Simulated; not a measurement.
Take SiO$_{2}$ in the CdI2 type structure (space group P-3m1, No. 164; a = 2.670 Å, c = 4.509 Å; a hypothetical phase, not in the database extracts checked; layered, stacked along the Cartesian z axis) as the base.

Modification: Mn takes the place of Si on all its sites, then cell and atoms are relaxed.

Levels (PAW): PBEsol-D3(BJ) (420 eV, no spin-orbit coupling); r2SCAN (500 eV, no spin-orbit coupling).

The geometry is relaxed with PBEsol-D3(BJ).

| Property | Value |
|---|---|
| PBEsol-D3(BJ) band gap | 0.63 eV |
| PBEsol-D3(BJ) largest site moment | 2.47 μB |
| PBEsol-D3(BJ) smallest direct gap | 0.70 eV |

Task: How does going to r2SCAN change the band gap, largest site moment and smallest direct gap?

Result: The band gap grows by 1.18 eV to 1.81 eV; the largest site moment increases by 0.10 μB (2.47 μB → 2.56 μB); the smallest direct gap grows by 1.22 eV to 1.92 eV.

Single points use the geometry relaxed with PBEsol-D3(BJ). Relaxations started from symmetric cells, and stability against distortions was not tested. For MnO2 in this form, whether it has been made was not checked. No Hubbard U is applied and the magnetic state is the run's own (MnO2 ferromagnetic); small cells can't hold the antiferromagnetic order that many such compounds have, so gaps and moments can be off. In r2SCAN the valence band edge is spin-up and the conduction band edge spin-down, so both the band gap and the smallest direct gap are spin-flip gaps. No dispersion term is included in some or all runs, though the crystal is layered or molecular.
